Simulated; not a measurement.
## Ru with two functionals, uniaxial strain ε_xx = −1.29 %

Take Ru in the hcp (Mg type) structure (space group P6_3/mmc, No. 194; a = 2.722 Å, c = 4.294 Å; relaxed with 0.1 eV smearing) as the base. Axes: x lies along a and z along c of the hexagonal cell.

(Cell as relaxed with PBE.)

Levels (PAW, earlier PAW set): PBE (420 eV, spin-orbit coupling left out); r2SCAN (500 eV, spin-orbit coupling left out).

Each level relaxes its own structure.

```tsv
base	PBE	r2SCAN
volume per atom	13.77 Å³	13.52 Å³
lattice parameter a	2.722 Å	2.706 Å
band gap	zero	zero
```

The change: the cell is compressed by 1.29 % along x with no lateral relaxation, atoms relaxed at fixed cell.

| quantity | PBE | r2SCAN |
|---|---|---|
| energy relative to the base (free energy F) | +4.2 meV/atom | ? |
| pressure (mean of the normal stresses, compression positive) | 4.1 GPa | ? |
| shortest interatomic distance | 2.653 Å | ? |
| band gap | zero | ? |

Q: Given the PBE results, estimate those of r2SCAN.

A: 
- energy relative to the base (free energy F), r2SCAN: +4.4 meV/atom
- pressure (mean of the normal stresses, compression positive), r2SCAN: 4.5 GPa
- shortest interatomic distance, r2SCAN: 2.636 Å
- band gap, r2SCAN: zero

PBE's pressure lies 0.34 GPa below r2SCAN's; PBE's shortest interatomic distance lies 0.017 Å above r2SCAN's (0.6 %); the two agree on the band gap. Neither level is exact; r2SCAN is the comparison here, not a measurement.

Stability against distortions was not tested. All final runs are without spin polarisation.
